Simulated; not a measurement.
## Hypothetical P-3m1 In2O3, carrier doping

The reference is In₂O₃ (space group P-3m1, No. 164; a = 3.419 Å, c = 6.094 Å; a hypothetical phase, not in the database extracts checked).

Carriers are added at fixed cell with a uniform background, and the atoms are relaxed anew at each doping, so the gap shifts include their displacements; the Fermi–Dirac width is that of 300 K.

Computed with PBEsol (PAW, no spin-orbit coupling), without spin polarisation; whether the holes would order magnetically was not tested.

Notes on the quantities. Fermi level from band edge: Fermi level relative to the doped band's edge (positive inside the band; to 0.05 eV).

```csv
case,gap character,gap between the host's bands,Fermi level from band edge
undoped,"indirect, k = (0, 1/4, 1/4) in the run's primitive reciprocal basis → Γ",0.70 eV,–
electrons 2.0×10^21 cm⁻³,"indirect, k = (0, 1/4, 1/4) in the run's primitive reciprocal basis → Γ",0.66 eV,+1.85 eV
electrons 3.0×10^21 cm⁻³,"indirect, k = (0, 1/4, 1/4) in the run's primitive reciprocal basis → Γ",0.63 eV,+2.15 eV
electrons 5.0×10^21 cm⁻³,"indirect, k = (0, 1/4, 1/4) in the run's primitive reciprocal basis → Γ",0.59 eV,+2.60 eV
electrons 1.0×10^22 cm⁻³,"indirect, L → Γ",0.48 eV,+3.35 eV
holes 2.0×10^21 cm⁻³,"indirect, k = (0, 1/4, 1/4) in the run's primitive reciprocal basis → Γ",0.77 eV,0.00 eV
holes 3.0×10^21 cm⁻³,"indirect, k = (0, 1/4, 1/4) in the run's primitive reciprocal basis → Γ",0.81 eV,+0.05 eV
holes 5.0×10^21 cm⁻³,"indirect, k = (0, 1/4, 1/4) in the run's primitive reciprocal basis → Γ",0.89 eV,+0.05 eV
holes 1.0×10^22 cm⁻³,"indirect, k = (0, 1/4, 1/4) in the run's primitive reciprocal basis → Γ",1.07 eV,+0.10 eV
```

Carriers are added with a uniform compensating background; total energy and stress of such cells depend on the potential's zero and are not compared; many-body gap narrowing is missing at this level. Whether these cells are dynamically stable was not tested. The base started in P3m1 and relaxed to P-3m1 at this level.
